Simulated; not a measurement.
Response to strain in AlN

Start from AlN in the zinc blende structure (space group F-43m, No. 216; a = 4.378 Å). Axes: x, y, z lie along the cube axes.

Strains are applied to the cell and any free atomic positions relax; under biaxial strain the out-of-plane vector relaxes too.

Calculations: PBEsol/PAW, no spin-orbit coupling.

```csv
"biaxial strain, plane normal [111], relaxed out of plane (%)",band gap (eV)
0,3.19
0.42,?
0.83,3.12
1.25,3.09
1.67,3.05
2.08,3.02
2.5,2.98
```

Q: Fit E_g = E₀ + Dε (ε in %) to the rows shown and predict the withheld row.

A: Least squares on the printed values gives E₀ = 3.19 eV, D = -83.3 meV per % of strain (largest residual 0.00 eV); this predicts 3.16 eV, and the run gives 3.16 eV, in agreement.

No phonon test of stability was made. This is not the structure that AlN has at room temperature and ambient pressure.
